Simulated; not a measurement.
The parent structure is TiB₂ (space group P6/mmm, No. 191; a = 3.032 Å, c = 3.224 Å; relaxed with 0.1 eV smearing). Axes: x lies along a and z along c of the hexagonal cell.

Level of theory: PBE (PAW, no spin-orbit coupling), earlier PAW set.

Perturbation: the cell is stretched by 2.41 % along y with no lateral relaxation; the atoms relax in the strained cell.

Question: Predict the stress tensor and what it implies for the stiffness.

Answer: Stress of the strained cell less that of the base (GPa, compression positive):
```
   -1.5     0.0     0.0
    0.0   -14.6     0.0
    0.0     0.0    -2.2
```

Then −Δσ_ii/ε with ε = 0.0241 gives secant stiffness values (nonlinear terms included at this strain): C22 ≈ 606 GPa, C12 ≈ 61 GPa and C23 ≈ 93 GPa.

As a check, the harmonic strain energy −½ V₀ Δσ:ε is 9.4 meV/atom; the computed energy rise is 9.6 meV/atom.

No phonon test of stability was made. The final runs are not spin-polarised.
